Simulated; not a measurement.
Gap of wurtzite InP, (0001) cell, strained to AlAs (InP held in this type, which need not be the stable form; held in plane at the lattice of AlAs), on one geometry relaxed at PBE.

Values marked by level come from r2SCAN (plane waves to 500 eV, PAW); HSE06 (plane waves to 420 eV, PAW). Geometries and values that name no level are of the first. No spin–orbit coupling. Its k-point mesh 9×9×5, Fermi–Dirac width 0.01 eV. HSE06 ran on meshes of its own (6×6×3); its edges and gaps are taken over the mesh and over extra points off it, mostly where PBE has its edges.

| level | gap (eV) |
|---|---|
| r2SCAN | ? |
| HSE06 | 1.25 |

Problem. Fill in the missing entries.

Solution. 
- r2SCAN, gap (eV): 0.92
